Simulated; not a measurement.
**Rh3Ta (0 0 1) on silicon (0 0 1) (film strained to the substrate, faces as cut)**

A periodic stack without vacuum, Rh3Ta (0 0 1) on silicon (0 0 1) (film strained to the substrate, faces as cut): substrate slab Si12, film Ta3Rh7, surface cells [[1, 0], [1, 1]] and [[0, 1], [-1, 0]], film strained by -0.6 and -0.6 %, faces Si/Si and RhTa/RhTa as cut (like faces can put a slab off its formula).

The start was prepared with a machine-learned potential, and the result is one local minimum, with the in-plane cell held and forces under 0.04 eV/Å; the film can end far from its bulk form.

Methods: PBE (plane waves to 420 eV, PAW); r2SCAN (plane waves to 500 eV, PAW). Geometries and values that name no level are of the first. Scalar-relativistic, without spin–orbit coupling; the runs are not spin-polarised; PBE gaps are too small against experiment. Its k-point mesh 8×8×1, Fermi–Dirac width 0.05 eV.

- interface area: 15.0 Å²
- period: 25.62 Å
- gaps between the outermost planes at the two interfaces: 1.71 and 1.62 Å
- Si–Ta contacts across the interfaces within 1.22 times the sum of covalent radii: 7, mean 2.90 Å
- Rh–Si contacts across the interfaces within 1.22 times the sum of covalent radii: 5, mean 2.54 Å
- hole barrier (PBE): 0.34 eV
- electron barrier (PBE): 0.26 eV
- hole barrier (r2SCAN on the PBE geometry): 0.44 eV
- electron barrier (r2SCAN on the PBE geometry): 0.36 eV

```xyz
22
Lattice="3.8680 0.0003 0.0678 -0.0014 3.8637 0.2479 1.4867 3.0808 25.9053" Properties=species:S:1:pos:R:3 pbc="T T T"
Si     4.0606     4.7274     2.4834
Si     2.1507     4.8134     1.0906
Si     2.0802     2.6257     5.0349
Si     4.0380     2.7100     3.7052
Si     3.9669     4.3839     7.9212
Si     2.0566     4.4706     6.5230
Si     1.9866     2.2787    10.4893
Si     3.9443     2.3643     9.1605
Si     3.8736     3.8971    13.3912
Si     1.9636     4.1242    11.9763
Si     1.8972     3.0793    15.3257
Si     3.8384     1.7938    14.7484
Ta     1.8710     4.6598    17.3166
Rh     3.8084     2.6805    17.0491
Ta     1.8034     4.3881    21.1209
Rh     3.7730     4.5086    19.1529
Rh     1.8394     2.5967    19.0274
Rh     3.7370     6.3228    21.2740
Ta     1.7364     4.1460    24.9150
Rh     3.7022     4.2620    23.1432
Rh     1.7676     6.1945    23.2333
Rh     3.6663     6.0660    25.2577
```
